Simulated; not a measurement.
A run: WS2 with a change (isotropic strain +0.60 %); PBE-D3(BJ), PAW, 420 eV (no spin-orbit coupling).

Input:

Input:
```yaml
crystal:
  lattice:
    - [3.1730567432, 0, 0]
    - [-1.5865283716, 2.7479477473, 0]
    - [0, 0, 12.2136799959]
  atoms:
    - { symbol: W, position: [0.6666666667, 0.3333333333, 0.75] }
    - { symbol: W, position: [0.3333333333, 0.6666666667, 0.25] }
    - { symbol: S, position: [0.6666666667, 0.3333333333, 0.3797021761] }
    - { symbol: S, position: [0.3333333333, 0.6666666667, 0.8797021761] }
    - { symbol: S, position: [0.3333333333, 0.6666666667, 0.6202978239] }
    - { symbol: S, position: [0.6666666667, 0.3333333333, 0.1202978239] }
basis: { ecutwfc: 420, ecutrho_ratio: 4, xc_grid: 2, fft_grid_basis: typed }
kpoints: { mp_grid: { grid: [12, 12, 3] } }
hamiltonian:
  xc: pbe
  dispersion: d3bj
  pseudopotentials: { kind: paw }
scf: { occupations: { method: fermi_dirac, width: 0.05 }, convergence: { dr2_threshold: 0.0000000006 } }
relax: { f_tol: 0.005, max_steps: 50 }
output: { forces: true, stress: true }
checkpoint: { write: state.ck, write_every: 1000 }
```

Output (explanatory and most iteration lines left out):

```
Relaxation: its limit of steps is 50 (relax.max_steps)
Pseudopotential: W, paw, valence charge 14
Pseudopotential: S, paw, valence charge 6
Crystal: 6 atoms, lattice volume = 106.496 Å³
Basis set: ecut = 420 eV, 2081 PW (Γ), exchange–correlation on 48×48×180 points (8 copies of the dense FFT grid, shifted against one another)
Bands: 32, of which v1, the nominal top of the filled ones, is band 26 counted from 1 (25 counted from 0)
Symmetry: 24 space group operations
Space group: P63/mmc (ITA 194), of the structure as read, at distance tolerance 4.7e-5 Å
k-points: 38 of 432
Functional: x = pbe(κ = 0.804, μ = 0.2195149727645171), c = pbe(β = 0.06672455060314922)
SCF iter   1: F=—  HF=-24385.291892 eV  |F-HF|=—  |Δ(HF+E_count)|=         —  Δρ=5.01e-3  dr2=9.87e-3  ethr=1.77e-3  ⟨swp⟩=6.1  Hψ=5614  notcnv=0
SCF iter   2: F=—  HF=-24385.297892 eV  |F-HF|=—  |Δ(HF+E_count)|=   6.00e-3  Δρ=2.78e-3  dr2=2.28e-3  ethr=1.90e-5  ⟨swp⟩=2.0  Hψ=1955  notcnv=0  defer=1
SCF 1 converged in 8 iterations: F = -24385.302608 eV  dr2 = 2.06e-10
relax step   1: F+E_penalty+E_count = -24385.30260814 eV  Δ(F+E_penalty+E_count) = +0.000e0 eV  max|allowed force component| = 3.045e-1 eV/Å  Δτ_max = 0.0000 Å  (8 SCF iters, accepted)
Crystal: 6 atoms, lattice volume = 106.496 Å³
SCF iter   1: F=—  HF=-24385.309224 eV  |F-HF|=—  |Δ(HF+E_count)|=         —  Δρ=2.07e-3  dr2=5.28e-3  ethr=9.74e-6  ⟨swp⟩=2.2  Hψ=4154  notcnv=0  defer=22
SCF iter   2: F=—  HF=-24385.308233 eV  |F-HF|=—  |Δ(HF+E_count)|=   9.90e-4  Δρ=9.79e-4  dr2=8.39e-4  ethr=9.74e-6  ⟨swp⟩=2.0  Hψ=1532  notcnv=0  defer=22
SCF 2 converged in 8 iterations: F = -24385.308091 eV  dr2 = 5.02e-11
relax step   2: F+E_penalty+E_count = -24385.30809107 eV  Δ(F+E_penalty+E_count) = -5.483e-3 eV  max|allowed force component| = 1.981e-1 eV/Å  Δτ_max = 0.0246 Å  (8 SCF iters, accepted)
Crystal: 6 atoms, lattice volume = 106.496 Å³
SCF iter   1: F=—  HF=-24385.311932 eV  |F-HF|=—  |Δ(HF+E_count)|=         —  Δρ=7.96e-4  dr2=7.73e-4  ethr=1.49e-5  ⟨swp⟩=2.7  Hψ=2780  notcnv=0  defer=20
SCF iter   2: F=—  HF=-24385.311781 eV  |F-HF|=—  |Δ(HF+E_count)|=   1.51e-4  Δρ=3.80e-4  dr2=1.27e-4  ethr=1.49e-6  ⟨swp⟩=1.8  Hψ=1707  notcnv=0  defer=20
SCF 3 converged in 7 iterations: F = -24385.311849 eV  dr2 = 9.82e-11
relax step   3: F+E_penalty+E_count = -24385.31184900 eV  Δ(F+E_penalty+E_count) = -3.758e-3 eV  max|allowed force component| = 1.628e-3 eV/Å  Δτ_max = 0.0094 Å  (7 SCF iters, accepted)
SCF converged after 7 iterations
Free energy (F): -24385.311849 eV
Internal energy: -24385.311848 eV  (E = F + TS)
E sigma→0 (E₀):  -24385.311848 eV
Entropy (-TS):   -0.000001 eV (-0.000 meV/atom)
Fermi energy:    12.201314 eV
  E_disp       = -2.562099  (pairwise vdW)
--- Forces (eV/Å), atoms counted from 1 ---
  atom   1  W      0.00000000     0.00000000     0.00000000
  atom   2  W      0.00000000    -0.00000000     0.00000000
  atom   3  S      0.00000000     0.00000000     0.00162828
  atom   4  S     -0.00000000    -0.00000000     0.00162828
  atom   5  S      0.00000000    -0.00000000    -0.00162828
  atom   6  S     -0.00000000     0.00000000    -0.00162828
--- Stress (GPa, compression-positive) ---
       -1.832694       0.000000       0.000000
       -0.000000      -1.832694       0.000000
        0.000000       0.000000      -0.462967
  P = ⅓ Tr σ = -1.3761 GPa (-13.761 kbar)
--- Relaxed structure (3 steps of the walk, 3 accepted, 0 SCFs on fresh bases) ---
  atoms:
    - { symbol: W, position: [0.6666666666666666, 0.3333333333333333, 0.7499999999999999] }
    - { symbol: W, position: [0.3333333333333333, 0.6666666666666666, 0.24999999999999997] }
    - { symbol: S, position: [0.6666666666666666, 0.3333333333333333, 0.37846066209091617] }
    - { symbol: S, position: [0.3333333333333333, 0.6666666666666666, 0.878460662090916] }
    - { symbol: S, position: [0.3333333333333333, 0.6666666666666666, 0.6215393379090838] }
    - { symbol: S, position: [0.6666666666666666, 0.3333333333333333, 0.12153933790908383] }
```

Spin-orbit coupling, missing from the scalar runs, can matter with W. Stability against distortions was not tested. The cell was made from WS$_{2}$ (space group P6_3/mmc, No. 194; layered, stacked along the Cartesian z axis) by this change: isotropic strain +0.60 %.
